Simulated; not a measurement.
A series of runs on RbZnBr₃ (Pnma, 20 atoms in the cell)

```xyz
20
Lattice="7.3728 0.0000 0.0000 0.0000 10.4030 0.0000 0.0000 0.0000 7.3482" Properties=species:S:1:pos:R:3 pbc="T T T"
Rb     3.5957     2.6007     7.2864
Rb     7.2821     2.6007     3.7358
Rb     3.7771     7.8022     0.0617
Rb     0.0907     7.8022     3.6124
Zn     0.0000     0.0000     0.0000
Zn     3.6864     5.2015     3.6741
Zn     0.0000     5.2015     0.0000
Zn     3.6864     0.0000     3.6741
Br     0.2308     2.6007     0.4306
Br     3.9171     2.6007     3.2435
Br     7.1420     7.8022     6.9175
Br     3.4556     7.8022     4.1047
Br     2.1234     5.5864     1.5652
Br     5.8097    10.0180     2.1089
Br     5.2494     0.3849     5.7830
Br     1.5630     4.8166     5.2392
Br     5.2494     4.8166     5.7830
Br     1.5630     0.3849     5.2392
Br     2.1234    10.0180     1.5652
Br     5.8097     5.5864     2.1089
```

Base run A: PBE, self-consistent single point.

Its settings: basis.ecutwfc = 420 eV; kpoints.mp_grid.grid = 3 3 3; hamiltonian.xc = pbe; hamiltonian.pseudopotentials = {kind: paw} (the program's default PAW files); scf.occupations.method = cold; scf.occupations.width = 0.2 eV.

The starting cell was generated: these elements placed on a structure prototype, without a prior relaxation; it need not be a known phase or ordering of this composition. The program's pressure includes its estimate of the finite-basis (Pulay) stress.

A dash stands where there is no value to compare (another energy zero or no entropy term, no result, no spin, no clean gap, or a mesh too coarse for one). 

Runs:
- B: hamiltonian.dispersion: default → d3bj [PBE-D3BJ]
- C: hamiltonian.dispersion: default → d3bjatm [PBE-D3BJ-ATM]
- D: hamiltonian.xc: pbe → rpbe; hamiltonian.dispersion: default → d3bjatm [RPBE-D3BJ-ATM]
- E: hamiltonian.dispersion: default → d4 [PBE-D4]

```json
[
 {"run": "A", "pressure (GPa)": "2.12", "largest force (eV/Å)": "0.437", "gap on the mesh (eV)": "1.407", "dispersion energy (eV/atom)": "–"},
 {"run": "B", "pressure (GPa)": "0.64", "largest force (eV/Å)": "0.437", "gap on the mesh (eV)": "1.407", "dispersion energy (eV/atom)": "-0.262"},
 {"run": "C", "pressure (GPa)": "0.80", "largest force (eV/Å)": "0.436", "gap on the mesh (eV)": "1.407", "dispersion energy (eV/atom)": "-0.249"},
 {"run": "D", "pressure (GPa)": "-5.17", "largest force (eV/Å)": "0.508", "gap on the mesh (eV)": "1.497", "dispersion energy (eV/atom)": "-1.097"},
 {"run": "E", "pressure (GPa)": "0.91", "largest force (eV/Å)": "0.434", "gap on the mesh (eV)": "1.407", "dispersion energy (eV/atom)": "-0.219"}
]
```

Run D against A: The pressure goes from 2.12 to -5.17 GPa, the largest force goes from 0.437 to 0.508 eV/Å and the gap on the mesh goes from 1.407 to 1.497 eV.

Run E against A: The pressure goes from 2.12 to 0.91 GPa, the largest force hardly changes (0.437 to 0.434 eV/Å) and the gap on the mesh stays at 1.407 eV.

Keys are those of the program.
